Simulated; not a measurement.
Input:

```xyz
2
Lattice="-0.0083 2.7148 2.7274 2.7148 -0.0083 2.7274 2.7065 2.7065 0.0000" Properties=species:S:1:pos:R:3 pbc="T T T"
Si     1.3533     1.3533     1.3658
Si     0.0000     0.0000    -0.0021
```

The numbers are results of r2SCAN with spin-orbit coupling, rigid bands (plane waves, PAW), not measurements. Condition of this run: uniaxial stress along [110] of 1 GPa (compression positive) (the target of the relaxation). How the cell was made: cell and atoms relaxed with r2SCAN, then loaded as said.

### Question
Predict the electron conductivity mass (n e² τ/σ) at 300 K, by direction if it differs.

### Answer
0.32 (x), 0.32 (y), 0.23 (z) mₑ.

### Question
Predict the hole conductivity mass (n e² τ/σ) at 300 K, by direction if it differs.

### Answer
0.31 (x), 0.31 (y), 0.34 (z) mₑ, from the diagonal of the conductivity tensor along the cube axes. These hide the main anisotropy: the stress gives the tensor a large xy part, so holes are much lighter along [110] than along [1-10].

### Question
And the band gap?

### Answer
0.71 eV at this level; semilocal functionals usually fall short of the measured gap.

Rigid bands, one relaxation time for all states, no polarons.
